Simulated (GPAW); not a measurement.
Band structure of Pt3Ti (P1, 4 atoms in the cell).

```
CELL_PARAMETERS angstrom
      3.92000     0.00000     0.00000
      0.00000     3.92000     0.00000
      0.00000     0.00000     3.92000
ATOMIC_POSITIONS crystal
  Ti 0.99370 0.01374 0.01280
  Pt 0.01022 0.48850 0.49204
  Pt 0.48836 0.01025 0.49282
  Pt 0.50772 0.48751 0.00234
```

Level of theory: PBE, GPAW PAW datasets PBE (gpaw-data 1.0.1) (plane waves; GPAW).

Settings: mode = pw; ecut = 850 eV; xc = PBE; kpts = 5 5 5; mesh shift (steps) = 0 0 0; occupations.name = methfessel-paxton; occupations.width = 0.1 eV; occupations.order = 0; nbands = -12; convergence.density = 1e-05 e/electron; symmetry.symmorphic = false; symmetry.tolerance = 0.0005; maxiter = 120; bandpath_npoints = 40.

The starting cell has typed, rounded lattice constants, without a prior relaxation at this level. Its atoms were displaced at random from the sites of space group no. 221. Spin-orbit coupling is off. Spin polarisation is off.

Levels in eV from the Fermi level, bands 27 to 34:
```tsv
point	27	28	29	30	31	32	33	34
Γ	-0.05	-0.04	-0.03	1.18	1.26	1.70	1.75	1.85
X	-2.58	-2.51	-1.43	-0.18	-0.14	0.02	0.53	0.77
M	-3.02	-2.34	-2.30	-2.20	0.25	0.28	0.40	1.42
R	-0.77	-0.72	-0.64	-0.49	-0.42	-0.36	1.15	1.17
```

Bands cross the Fermi level along this path, so the cell is metallic at this level.
